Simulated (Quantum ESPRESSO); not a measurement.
Input and output of a self-consistent single point for Ni3Al (P4mm, 4 atoms in the cell) (Quantum ESPRESSO).

Computed with PBE, PSlibrary ultrasoft (PBE, semicore) pseudopotentials (plane waves; Quantum ESPRESSO).

```xyz
4
Lattice="3.5878 0.0000 0.0000 0.0000 3.5878 0.0000 0.0000 0.0000 3.5878" Properties=species:S:1:pos:R:3 pbc="T T T"
Al     0.0000     0.0000     0.0500
Ni     0.0000     1.7939     1.7939
Ni     1.7939     0.0000     1.7939
Ni     1.7939     1.7939     0.0000
```
Moments meant for the start (each program seeds them in its own way; μB, in the order of the atoms Al Ni Ni Ni): 0.0 0.5 0.5 0.5.

Reference input (self-consistent single point, DFT, PBE, plane waves, PSlibrary PAW (PBE) pseudopotentials): ecutwfc = 50 Ry; ecutrho = 300 Ry; occupations = smearing; smearing = gaussian; degauss = 0.0073499 Ry; nspin = 2; potentials = {Al: Al.pbe-n-kjpaw_psl.1.0.0.UPF, Ni: Ni.pbe-n-kjpaw_psl.1.0.0.UPF}; K_POINTS = automatic 3 3 3 0 0 0; conv_thr = 1e-10 Ry; mixing_beta = 0.3. This run's input differs from it in these lines:

```diff
@@ -12,4 +12,4 @@
    ntyp = 2
-   ecutwfc = 50
-   ecutrho = 300
+   ecutwfc = 38
+   ecutrho = 228
    occupations = 'smearing'
@@ -18,3 +18,3 @@
    nspin = 2
-   starting_magnetization(2) = 0.050
+   starting_magnetization(2) = 0.028
 /
@@ -25,4 +25,4 @@
 ATOMIC_SPECIES
-Al    26.9815  Al.pbe-n-kjpaw_psl.1.0.0.UPF
-Ni    58.6934  Ni.pbe-n-kjpaw_psl.1.0.0.UPF
+Al    26.9815  Al.pbe-n-rrkjus_psl.1.0.0.UPF
+Ni    58.6934  Ni.pbe-spn-rrkjus_psl.1.0.0.UPF
 ATOMIC_POSITIONS {crystal}
```

Output (repeated stretches shortened):

```
     Self-consistent Calculation

     iteration #  1     ecut=    38.00 Ry     beta= 0.30

     Threshold (ethr) on eigenvalues was too large:
     Diagonalizing with lowered threshold

     total energy              =   -1021.59172322 Ry
     estimated scf accuracy    <       0.19533005 Ry

     total magnetization       =     0.59 Bohr mag/cell
     absolute magnetization    =     0.71 Bohr mag/cell

     iteration #  2     ecut=    38.00 Ry     beta= 0.30

     total energy              =   -1021.57692799 Ry
     estimated scf accuracy    <       0.08138395 Ry

     total magnetization       =     0.44 Bohr mag/cell
   [... lines left out ...]

     negative rho (up, down):  4.859E-02 8.919E-01

     total energy              =   -1020.76957948 Ry
     estimated scf accuracy    <      57.31245360 Ry

     total magnetization       =    -0.88 Bohr mag/cell
     absolute magnetization    =    17.03 Bohr mag/cell

     iteration #100     ecut=    38.00 Ry     beta= 0.30

     negative rho (up, down):  3.732E-02 1.381E-01

     total energy              =   -1023.32374186 Ry
     estimated scf accuracy    <      42.65790173 Ry

     total magnetization       =    -0.85 Bohr mag/cell
     absolute magnetization    =    15.63 Bohr mag/cell
     End of self-consistent calculation

     convergence NOT achieved after 100 iterations: stopping

   JOB DONE.
```

The run ended unconverged after 100 iterations. 

The starting cell has typed, rounded lattice constants, without a prior relaxation at this level. Its lattice was rescaled by up to half a per cent. One atom was moved a little off its site on purpose.

Cost on one core of a shared machine: roughly 80 s.
